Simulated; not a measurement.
We consider Cs2O (R-3m, No. 166), described by r²SCAN+rVV10 (PAW).

Settings: plane-wave cutoff 560 eV, 10×10×10 k mesh, Fermi–Dirac smearing 0.01 eV, scalar-relativistic PAW data made under PBE.

Computed at the level's own relaxed cell.

Question: Predict the band gap, smallest direct gap on the k points sampled, lattice constant a and c axis length.

Answer: 
* **band gap**: 1.57 eV
* **smallest direct gap on the k points sampled**: 2.18 eV
* **lattice constant a**: 4.132 Å
* **c axis length**: 19.418 Å

Spin–orbit coupling is not included.

Static lattice: no zero-point or thermal effects.

The program is a first-principles code.
